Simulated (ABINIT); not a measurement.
Checking a run of ABINIT on MgNb4O10 (P1, 15 atoms in the cell). The aim is a self-consistent single point with DFT, PBEsol, plane waves, PAW (JTH v2.0 PBE PAW, files made for PBE).

Cell that was meant: a = 5.1135 Å, b = 5.6900 Å, c = 7.0210 Å, α = 76.97°, β = 69.22°, γ = 89.94°.

Part of the input:

```
# MgNb4O10, JTH v2.0 LDA PAW
pp_dirpath "./"
pseudos "Mg.LDA_PW-JTH.xml, Nb.LDA_PW-JTH.xml, O.LDA_PW-JTH.xml"
acell 3*1.0
rprim
         9.6631731198    0.0000000000    0.0000000000
```

Output (repeated stretches shortened):

```
 Symmetries : space group P1 (#  1); Bravais aP (primitive triclinic)

 -outvars: echo values of preprocessed input variables --------
   [... lines left out ...]

 Coarse grid specifications (used for wave-functions):

 getcut: wavevector=  0.0000  0.0000  0.0000  ngfft=  45  48  60
         ecut(hartree)=     24.000   => boxcut(ratio)=   2.02438

 Fine grid specifications (used for densities):

 getcut: wavevector=  0.0000  0.0000  0.0000  ngfft=  64  72  90
         ecut(hartree)=     48.000   => boxcut(ratio)=   2.12373

   1.44146405E+04                                ecore*ucvol(ha*bohr**3)

_setup2: Arith. and geom. avg. npw (full set) are    7023.833    7023.825
--- !BeginCycle
solver: {iscf: 17, nstep: 50, nline: 4, wfoptalg: 10, }
tolerances: {tolvrs: 1.00E-10, }
...

     iter   Etot(hartree)      deltaE(h)  residm     nres2
 ETOT  1  -453.30758571495    -4.533E+02 6.007E+00 3.794E+02
 ETOT  2  -455.66172943404    -2.354E+00 5.696E-02 3.356E+02
 ETOT  3  -455.34465979306     3.171E-01 6.955E-03 1.089E+01
 ETOT  4  -455.35328579813    -8.626E-03 5.432E-03 1.432E+01
 ETOT  5  -455.33885423480     1.443E-02 1.541E-03 8.332E-01
   [... 12 lines left out ...]
 ETOT 18  -455.33778789546    -4.786E-11 7.505E-05 3.233E-09
 ETOT 19  -455.33778789548    -1.836E-11 4.358E-05 8.813E-10
 ETOT 20  -455.33778789548    -2.785E-12 4.244E-05 2.572E-10
 ETOT 21  -455.33778789549    -2.387E-12 2.750E-05 8.921E-11
 At SCF step   21       nres2   =  8.92E-11 < tolvrs=  1.00E-10 =>converged.

 Cartesian components of stress tensor (hartree/bohr^3)
  sigma(1 1)=  3.94974580E-04  sigma(3 2)=  5.41514567E-06
  sigma(2 2)=  3.94814925E-04  sigma(3 1)=  5.43034604E-06
  sigma(3 3)=  3.76440489E-04  sigma(2 1)=  1.10959998E-05

 ----iterations are completed or convergence reached----

 reduced coordinates (array xred) for   15 atoms
       0.238250000005      0.349770000001      0.056989999997
       0.873119999992      0.274190000002      0.740419999999
       0.593769999997      0.197960000003      0.337440000000
       0.130360000002      0.731759999996      0.272749999998
       0.398269999996      0.795349999999      0.680009999995
   [... lines left out ...]
 Fermi (or HOMO) energy (hartree) =   0.28295   Average Vxc (hartree)=  -0.39949
 Fermi (or HOMO) energy (eV) =   7.69950   Average Vxc (eV)= -10.87068
   [... lines left out ...]
total_energy        : -4.55337785498931E+02
total_energy_eV     : -1.23903712671737E+04
...

-Cartesian components of stress tensor (GPa)         [Pressure= -1.1437E+01 GPa]
- sigma(1 1)=  1.16205514E+01  sigma(3 2)=  1.59319059E-01
- sigma(2 2)=  1.16158542E+01  sigma(3 1)=  1.59766269E-01
- sigma(3 3)=  1.10752597E+01  sigma(2 1)=  3.26455531E-01

 Calculation completed.
```

Task: Is this run sound? If not, what is wrong?

Result: The run is not sound. The fault is LDA potentials in a PBEsol run that was meant to use PBE ones. A pseudopotential or PAW dataset holds the core screening of the functional that it was made with. To fix it, use the PBE files: PBE is a GGA of the same form as PBEsol, so they are the closer stand-in, though only files made for PBEsol would match fully. The run converged in 21 iterations without an error; against the sound input the pressure goes from -11.06 to -11.44 GPa, the largest force goes from 0.561 to 0.587 eV/Å and the gap on the mesh moves little (0.292 to 0.293 eV).

The sound input it was made from differs as follows (other fixes are possible):
```diff
-# MgNb4O10, JTH v2.0 LDA PAW
+# MgNb4O10, JTH v2.0 PBE PAW
-pseudos "Mg.LDA_PW-JTH.xml, Nb.LDA_PW-JTH.xml, O.LDA_PW-JTH.xml"
+pseudos "Mg.GGA_PBE-JTH.xml, Nb.GGA_PBE-JTH.xml, O.GGA_PBE-JTH.xml"
```

With that input, the run converged in 21 iterations: free energy E − TS -12385.98 eV; top of the valence band (on the code's own zero) 7.61 eV; gap on the k-point mesh 0.29 eV; pressure -11.06 GPa; largest force (vector length) 0.561 eV/Å (DFT, PBEsol, plane waves, PAW (JTH v2.0 PBE PAW, files made for PBE)).

On the sound input: the starting cell comes from a database of computed structures (which also holds hypothetical and non-ambient phases and stackings), without a prior relaxation at this level. Its lattice was rescaled by a random factor within 2.5 % of one. Spin polarisation is off. The potentials were made for PBE and used with PBEsol, a smaller mismatch that remains. With a pressure of about -11 GPa the cell is away from its equilibrium volume at this level.

These are the values that this program gave, and no reference: the one-centre exchange-correlation terms come from a truncated expansion.
